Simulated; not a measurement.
A periodic model of liquid or glassy (it is in mid-quench) Ta$_{24}$N$_{24}$Cu: The frame is taken from the quench, at a set temperature of 2030 K (mean kinetic temperature of the ramp that ends there 2364 K), run with the CHGNet potential and a short-range wall. N atoms were pushed apart under 1.9 Å during the dynamics, to hinder bonds among them. The volume is set by the preparation, not predicted. It is a model cell: composition and starting density were chosen by hand, and all elements were melted together. Levels lie close to the Fermi energy in this frame, and no moments were tried. The stretch lasted under a few ps.

```yaml
crystal:
  lattice:
    - [8.46968, 0.00000, 0.00000]
    - [0.00000, 8.46968, 0.00000]
    - [0.00000, 0.00000, 8.46968]
  atoms:
    - { symbol: Ta, position: [0.80383, 0.60313, 0.39176] }
    - { symbol: Ta, position: [0.61694, 0.20100, 0.23894] }
    - { symbol: Ta, position: [0.40739, 0.78847, 0.53517] }
    - { symbol: Ta, position: [0.24762, 0.81807, 0.26528] }
    - { symbol: Ta, position: [0.52210, 0.48175, 0.62912] }
    - { symbol: Ta, position: [0.99555, 0.18127, 0.14189] }
    - { symbol: Ta, position: [0.92403, 0.77545, 0.97019] }
    - { symbol: Ta, position: [0.78565, 0.15752, 0.83681] }
    - { symbol: Ta, position: [0.58691, 0.83029, 0.04439] }
    - { symbol: Ta, position: [0.16147, 0.01454, 0.88511] }
    - { symbol: Ta, position: [0.46427, 0.16384, 0.95968] }
    - { symbol: Ta, position: [0.04259, 0.51359, 0.17633] }
    - { symbol: Ta, position: [0.10770, 0.75206, 0.66845] }
    - { symbol: Ta, position: [0.86104, 0.22436, 0.51675] }
    - { symbol: Ta, position: [0.31637, 0.15630, 0.24119] }
    - { symbol: Ta, position: [0.32170, 0.67995, 0.90473] }
    - { symbol: Ta, position: [0.72956, 0.80104, 0.70264] }
    - { symbol: Ta, position: [0.90009, 0.49033, 0.74102] }
    - { symbol: Ta, position: [0.67243, 0.48493, 0.05912] }
    - { symbol: Ta, position: [0.74121, 0.89073, 0.31418] }
    - { symbol: Ta, position: [0.07821, 0.02502, 0.52879] }
    - { symbol: Ta, position: [0.21478, 0.36679, 0.85011] }
    - { symbol: Ta, position: [0.25016, 0.37196, 0.46611] }
    - { symbol: Ta, position: [0.51679, 0.11267, 0.59930] }
    - { symbol: N, position: [0.22558, 0.18068, 0.03787] }
    - { symbol: N, position: [0.31336, 0.00211, 0.64557] }
    - { symbol: N, position: [0.49285, 0.00144, 0.17272] }
    - { symbol: N, position: [0.01491, 0.17855, 0.88527] }
    - { symbol: N, position: [0.39188, 0.26180, 0.72401] }
    - { symbol: N, position: [0.26624, 0.63288, 0.14054] }
    - { symbol: N, position: [0.06356, 0.55887, 0.94383] }
    - { symbol: N, position: [0.11662, 0.18966, 0.36471] }
    - { symbol: N, position: [0.95224, 0.93717, 0.72243] }
    - { symbol: N, position: [0.11551, 0.94549, 0.15102] }
    - { symbol: N, position: [0.82693, 0.34596, 0.26216] }
    - { symbol: N, position: [0.19067, 0.64458, 0.46649] }
    - { symbol: N, position: [0.07153, 0.33922, 0.64050] }
    - { symbol: N, position: [0.68358, 0.08951, 0.44026] }
    - { symbol: N, position: [0.71435, 0.34392, 0.66544] }
    - { symbol: N, position: [0.65688, 0.27013, 0.01668] }
    - { symbol: N, position: [0.47157, 0.30477, 0.40742] }
    - { symbol: N, position: [0.87263, 0.66884, 0.58121] }
    - { symbol: N, position: [0.80938, 0.99865, 0.06535] }
    - { symbol: N, position: [0.56528, 0.67083, 0.42781] }
    - { symbol: N, position: [0.57137, 0.62543, 0.84615] }
    - { symbol: N, position: [0.29868, 0.52986, 0.71757] }
    - { symbol: N, position: [0.59960, 0.00900, 0.82422] }
    - { symbol: N, position: [0.77319, 0.70055, 0.14316] }
    - { symbol: Cu, position: [0.42737, 0.53450, 0.25525] }
```

Calculation: PBE, scalar-relativistic without spin-orbit coupling (plane waves to 420 eV, PAW). Sampling: one k-point at (1/4, 1/4, 1/4); Fermi-Dirac width 0.1 eV; no spin polarisation, though the count of electrons is odd. One k-point is coarse where levels lie close to the Fermi energy, as here: forces can move by some tenths of an eV/Å on a denser mesh.

Task: What static pressure (without the ions' kinetic part) does the frame have on this sampling and cutoff?

Result: 12.17 GPa

Task: List the forces that the calculation returns.

Result: 
```json
[
 {"atom": "Ta1", "Fx": "-2.50", "Fy": "-3.94", "Fz": "-2.49"},
 {"atom": "Ta2", "Fx": "3.18", "Fy": "2.09", "Fz": "2.16"},
 {"atom": "Ta3", "Fx": "-1.10", "Fy": "0.59", "Fz": "1.57"},
 {"atom": "Ta4", "Fx": "0.42", "Fy": "-2.07", "Fz": "1.01"},
 {"atom": "Ta5", "Fx": "0.43", "Fy": "1.09", "Fz": "0.85"},
 {"atom": "Ta6", "Fx": "-1.10", "Fy": "-1.81", "Fz": "-0.42"},
 {"atom": "Ta7", "Fx": "0.79", "Fy": "1.46", "Fz": "-0.07"},
 {"atom": "Ta8", "Fx": "1.00", "Fy": "-0.02", "Fz": "1.37"},
 {"atom": "Ta9", "Fx": "0.53", "Fy": "1.03", "Fz": "-4.01"},
 {"atom": "Ta10", "Fx": "1.60", "Fy": "-4.72", "Fz": "-0.81"},
 {"atom": "Ta11", "Fx": "-1.56", "Fy": "-1.39", "Fz": "-3.22"},
 {"atom": "Ta12", "Fx": "0.69", "Fy": "-0.19", "Fz": "0.08"},
 {"atom": "Ta13", "Fx": "-1.57", "Fy": "-2.68", "Fz": "-1.37"},
 {"atom": "Ta14", "Fx": "-0.13", "Fy": "3.23", "Fz": "-2.89"},
 {"atom": "Ta15", "Fx": "-0.88", "Fy": "-1.77", "Fz": "3.31"},
 {"atom": "Ta16", "Fx": "0.49", "Fy": "-1.00", "Fz": "1.55"},
 {"atom": "Ta17", "Fx": "-1.59", "Fy": "1.09", "Fz": "1.92"},
 {"atom": "Ta18", "Fx": "0.58", "Fy": "-0.78", "Fz": "1.76"},
 {"atom": "Ta19", "Fx": "1.05", "Fy": "3.94", "Fz": "-1.63"},
 {"atom": "Ta20", "Fx": "0.62", "Fy": "2.44", "Fz": "-0.57"},
 {"atom": "Ta21", "Fx": "3.39", "Fy": "-1.18", "Fz": "0.44"},
 {"atom": "Ta22", "Fx": "-3.37", "Fy": "-2.83", "Fz": "1.12"},
 {"atom": "Ta23", "Fx": "-3.71", "Fy": "3.54", "Fz": "2.87"},
 {"atom": "Ta24", "Fx": "-0.19", "Fy": "-1.73", "Fz": "1.63"},
 {"atom": "N25", "Fx": "2.32", "Fy": "2.79", "Fz": "-0.75"},
 {"atom": "N26", "Fx": "-2.95", "Fy": "-1.31", "Fz": "0.36"},
 {"atom": "N27", "Fx": "-0.82", "Fy": "0.24", "Fz": "0.13"},
 {"atom": "N28", "Fx": "-2.75", "Fy": "3.47", "Fz": "0.24"},
 {"atom": "N29", "Fx": "0.40", "Fy": "2.40", "Fz": "1.36"},
 {"atom": "N30", "Fx": "-0.91", "Fy": "-1.59", "Fz": "-0.61"},
 {"atom": "N31", "Fx": "-0.59", "Fy": "-0.30", "Fz": "-1.89"},
 {"atom": "N32", "Fx": "-0.75", "Fy": "1.76", "Fz": "0.30"},
 {"atom": "N33", "Fx": "-0.95", "Fy": "-0.69", "Fz": "1.53"},
 {"atom": "N34", "Fx": "-1.91", "Fy": "2.57", "Fz": "-2.81"},
 {"atom": "N35", "Fx": "1.47", "Fy": "1.54", "Fz": "-0.19"},
 {"atom": "N36", "Fx": "0.54", "Fy": "-0.23", "Fz": "-2.12"},
 {"atom": "N37", "Fx": "-0.81", "Fy": "0.30", "Fz": "-0.15"},
 {"atom": "N38", "Fx": "1.57", "Fy": "-0.76", "Fz": "-0.36"},
 {"atom": "N39", "Fx": "0.03", "Fy": "-0.87", "Fz": "1.22"},
 {"atom": "N40", "Fx": "0.84", "Fy": "-1.98", "Fz": "-3.25"},
 {"atom": "N41", "Fx": "-1.02", "Fy": "-0.51", "Fz": "0.25"},
 {"atom": "N42", "Fx": "3.23", "Fy": "0.11", "Fz": "3.03"},
 {"atom": "N43", "Fx": "0.13", "Fy": "-0.15", "Fz": "1.40"},
 {"atom": "N44", "Fx": "2.67", "Fy": "-1.19", "Fz": "-0.55"},
 {"atom": "N45", "Fx": "0.78", "Fy": "0.63", "Fz": "0.98"},
 {"atom": "N46", "Fx": "1.44", "Fy": "3.01", "Fz": "-2.26"},
 {"atom": "N47", "Fx": "-0.24", "Fy": "-1.96", "Fz": "-0.81"},
 {"atom": "N48", "Fx": "0.05", "Fy": "-1.31", "Fz": "1.31"},
 {"atom": "Cu49", "Fx": "1.16", "Fy": "-0.35", "Fz": "-0.53"}
]
```
(forces in eV/Å)
